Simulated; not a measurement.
HfSiO4 (I4_1/amd): the defect N_O

These are PBE, PAW (plane waves to 420 eV) values and carry that method's errors. A supercell of 96 sites (1×1×2 repeats of a cell of 48 atoms) was used; the energies come from a 2×2×2 shifted sampling of its zone. Site at the start: the O site. Finite-size correction: monopole term and site-potential alignment. Dielectric constants: PBE linear response of the host. Host gap at this level: 5.31 eV. Finite-size and sampling errors can reach tenths of an eV here. The semilocal functional narrows the gap, so deep levels can fall outside it. Spin–orbit coupling is left out, which matters for these heavy elements. Each state is the lowest found from its start.

Charges with a result: +1, 0, −1. Others weren't obtained, and one of them could lie lower, also by skipping a charge.

| charge | moment (μB) | largest move off a lattice site (Å) | image correction with alignment (eV) | above the lowest spin state (eV) |
|---|---|---|---|---|
| +1 | 2.0 | 0.28 | 0.13 | 0.00 |
| +1† | not spin-polarised | 0.09 | 0.10 | 0.57 |
| 0 | 1.0 | 0.07 | 0.00 | 0.00 |
| −1 | not spin-polarised | 0.10 | 0.13 | 0.00 |

† A state of higher energy that isn't settled.

Transition levels above the valence-band maximum: ε(+1/0) = 0.29 eV; ε(0/−1) = 1.33 eV. On the lower envelope of the bound states, inside the gap: (+1/0) at 0.29 eV; (0/−1) at 1.33 eV.

Flagged in the runs: a host whose relaxation on this sampling wasn't shown to rest.

All states together cost about 5 core-hours (a rough figure).
